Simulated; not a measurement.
Start of a relaxation of (SrZrO3)5/(KNbO3)3 cubic perovskite (001) superlattice on KNbO3 (SrZrO3 and KNbO3 held in this type, which need not be the stable form; untilted, as the cell's symmetry holds it, where a distortion can lie lower):

```
CELL_PARAMETERS angstrom
      4.02643     0.00000     0.00000
      0.00000     4.02643     0.00000
      0.00000     0.00000    33.13871
ATOMIC_POSITIONS crystal
  Sr 0.00000 0.00000 0.00000
  O  0.50000 0.50000 0.00000
  Zr 0.50000 0.50000 0.06355
  O  0.50000 0.00000 0.06355
  O  0.00000 0.50000 0.06355
  Sr 0.00000 0.00000 0.12710
  O  0.50000 0.50000 0.12710
  Zr 0.50000 0.50000 0.19065
  O  0.50000 0.00000 0.19065
  O  0.00000 0.50000 0.19065
  Sr 0.00000 0.00000 0.25420
  O  0.50000 0.50000 0.25420
  Zr 0.50000 0.50000 0.31775
  O  0.50000 0.00000 0.31775
  O  0.00000 0.50000 0.31775
  Sr 0.00000 0.00000 0.38130
  O  0.50000 0.50000 0.38130
  Zr 0.50000 0.50000 0.44485
  O  0.50000 0.00000 0.44485
  O  0.00000 0.50000 0.44485
  Sr 0.00000 0.00000 0.50839
  O  0.50000 0.50000 0.50839
  Zr 0.50000 0.50000 0.57194
  O  0.50000 0.00000 0.57194
  O  0.00000 0.50000 0.57194
  K  0.00000 0.00000 0.63409
  O  0.50000 0.50000 0.63409
  Nb 0.50000 0.50000 0.69485
  O  0.50000 0.00000 0.69485
  O  0.00000 0.50000 0.69485
  K  0.00000 0.00000 0.75560
  O  0.50000 0.50000 0.75560
  Nb 0.50000 0.50000 0.81635
  O  0.50000 0.00000 0.81635
  O  0.00000 0.50000 0.81635
  K  0.00000 0.00000 0.87710
  O  0.50000 0.50000 0.87710
  Nb 0.50000 0.50000 0.93785
  O  0.50000 0.00000 0.93785
  O  0.00000 0.50000 0.93785
```

Computed with PBE (plane waves to 420 eV, PAW). Scalar-relativistic, without spin–orbit coupling; the runs are not spin-polarised. Its k-point mesh 9×9×1, Fermi–Dirac width 0.05 eV.

Held fixed: cell quantities a, b, angles; free forces relaxed under 0.02 eV/Å.

Task: What does it relax into, and how much energy is released?

Result: The energy falls by 2.041 eV, and the end has space group P4mm, which the start had and the run cannot lower.

```
CELL_PARAMETERS angstrom
      4.02643     0.00000     0.00000
      0.00000     4.02643     0.00000
      0.00000     0.00000    34.42049
ATOMIC_POSITIONS crystal
  Sr 0.00000 0.00000 0.00143
  O  0.50000 0.50000 0.99117
  Zr 0.50000 0.50000 0.06220
  O  0.50000 0.00000 0.05004
  O  0.00000 0.50000 0.05004
  Sr 0.00000 0.00000 0.13355
  O  0.50000 0.50000 0.11979
  Zr 0.50000 0.50000 0.19213
  O  0.50000 0.00000 0.18062
  O  0.00000 0.50000 0.18062
  Sr 0.00000 0.00000 0.26358
  O  0.50000 0.50000 0.24976
  Zr 0.50000 0.50000 0.32215
  O  0.50000 0.00000 0.31064
  O  0.00000 0.50000 0.31064
  Sr 0.00000 0.00000 0.39363
  O  0.50000 0.50000 0.37978
  Zr 0.50000 0.50000 0.45222
  O  0.50000 0.00000 0.44071
  O  0.00000 0.50000 0.44071
  Sr 0.00000 0.00000 0.52330
  O  0.50000 0.50000 0.50981
  Zr 0.50000 0.50000 0.58189
  O  0.50000 0.00000 0.57003
  O  0.00000 0.50000 0.57003
  K  0.00000 0.00000 0.64268
  O  0.50000 0.50000 0.64040
  Nb 0.50000 0.50000 0.70087
  O  0.50000 0.00000 0.69914
  O  0.00000 0.50000 0.69914
  K  0.00000 0.00000 0.75877
  O  0.50000 0.50000 0.75749
  Nb 0.50000 0.50000 0.81845
  O  0.50000 0.00000 0.81659
  O  0.00000 0.50000 0.81659
  K  0.00000 0.00000 0.87592
  O  0.50000 0.50000 0.87489
  Nb 0.50000 0.50000 0.93651
  O  0.50000 0.00000 0.93550
  O  0.00000 0.50000 0.93550
```
